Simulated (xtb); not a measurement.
xtb 6.7.1, GFN1-xTB: Sr(amdMe)(k2OAc) (CC1[O][Sr]2(<-[O]=1)[N](C)C(C)=[N]->2C), 23 atoms. The geometry is a generated start, not checked to be a minimum at this level.

* **method**: GFN1-xTB
* **--acc**: 1 (default)
* **--etemp (K)**: 300 (default)
* **detailed input (--input)**: none: ANC optimiser, Lindh (1995) Hessian, microcycle=20, maxdispl=1.0, hlow=0.01 (default)
* **basis functions**: 74
* **valence electrons**: 60

```xyz
23

Sr     0.9784    -0.4062     0.2816
C     -2.5238     1.0869    -1.5198
C     -1.2312     0.5434    -0.9500
N     -0.2532     1.3512    -0.6059
C     -0.3585     2.7789    -0.8041
N     -1.0468    -0.7483    -0.7964
C     -2.0480    -1.7031    -1.2147
H     -3.3524     0.4239    -1.2911
H     -2.4342     1.1771    -2.6016
H     -2.7387     2.0671    -1.1051
H      0.6171     3.2189    -0.5984
H     -0.6375     3.0307    -1.8353
H     -1.0884     3.2368    -0.1235
H     -1.6030    -2.6974    -1.1712
H     -2.9247    -1.6933    -0.5538
H     -2.3829    -1.5227    -2.2439
C      3.7555    -1.6455     2.8837
C      2.7028    -1.1774     1.8928
O      1.5933    -0.8115     2.3345
O      2.9802    -1.1934     0.6784
H      4.7457    -1.4230     2.4999
H      3.5938    -1.1706     3.8458
H      3.6564    -2.7225     2.9978
```

The structure is relaxed from this start with --opt LEVEL for the levels crude, sloppy, loose, lax, normal, tight, vtight, extreme, once each. Up to the end of the extreme run atoms move by at most 0.76 Å along an axis.

### Question
Choose the cheapest level whose final energy lies within 5 meV of that of extreme.

### Answer
normal: 22 cycles against 82, ending 3.6 meV above.

```
level    cycles  energy above the extreme run (meV)  gradient norm (eV/Å)
-------  ------  ----------------------------------  --------------------
crude         4                                  14                  0.46
sloppy        6                                 9.5                 0.069
loose         6                                 9.5                 0.069
lax           8                                 8.4                 0.089
normal       22                                 3.6                 0.020
tight        44                                 1.3                0.0095
vtight       69                               0.034                0.0037
extreme      82                                   —               0.00082
```
